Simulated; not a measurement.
Take InAs in the zinc blende structure (space group F-43m, No. 216; a = 6.087 Å) as the base. Axes: x, y, z lie along the cube axes.

It is then changed as follows: the symmetric strain tensor [0.0182 -0.0069 -0.0128; -0.0069 -0.0022 -0.0046; -0.0128 -0.0046 -0.0076]; the atoms relax in the strained cell.

Levels (PAW, earlier PAW set): PBEsol (420 eV, spin-orbit coupling left out); r2SCAN (500 eV, scalar-relativistic without spin-orbit coupling).

The geometry is relaxed with PBEsol.

| Quantity | Result |
|---|---|
| PBEsol band gap | zero |
| PBEsol pressure | -0.4 GPa |
| PBEsol gap character | absent |
| PBEsol smallest direct gap | 0.11 eV |

Problem. Predict the band gap, pressure, gap character and smallest direct gap from r2SCAN.

Solution. The band gap becomes 0.07 eV (PBEsol: zero); the pressure rises by 0.58 GPa, from -0.4 GPa to 0.1 GPa; the gap character goes from absent to indirect, Y–Γ (91 % along) → Γ; the smallest direct gap hardly moves (0.11 eV against 0.10 eV).

Single points use the geometry relaxed with PBEsol. Their cutoffs differ, which shifts pressures a little. No phonon test of stability was made. All final runs are without spin polarisation. Gaps under 0.05 eV, about the width of the smearing, are given as zero. The zero or small gap of InAs can change with the level of theory. Labels are those of the standard path for the cell's own space group.
